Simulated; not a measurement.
The parent structure is Co in the hcp (Mg type) structure (space group P6_3/mmc, No. 194; a = 2.494 Å, c = 4.032 Å; ferromagnetic). Axes: x lies along a and z along c of the hexagonal cell.

The values are results of PBE, PAW, 420 eV (scalar-relativistic without spin-orbit coupling), not measurements.

Before the change:

```
Item                        Result
-------------------  -------------
Largest site moment        1.69 μB
Magnetic state       ferromagnetic
Band gap                      zero
```

Perturbation: a free-standing slab of 1 layer (1 atom, 1 a layer) is cut normal to the z axis, with 15 Å of vacuum and the in-plane cell held at bulk; forces were under the threshold from the start, so the atoms kept their bulk positions.

### Question
What does the calculation give for the largest site moment, magnetic state and band gap after the change?

### Answer
The largest site moment increases by 0.337 μB to 2.02 μB; the magnetic state remains ferromagnetic; the band gap remains zero.

The magnetic state is the one reached from the starting moments; the real material's order can differ, and small cells can't hold many antiferromagnetic ones. No phonon test of stability was made.
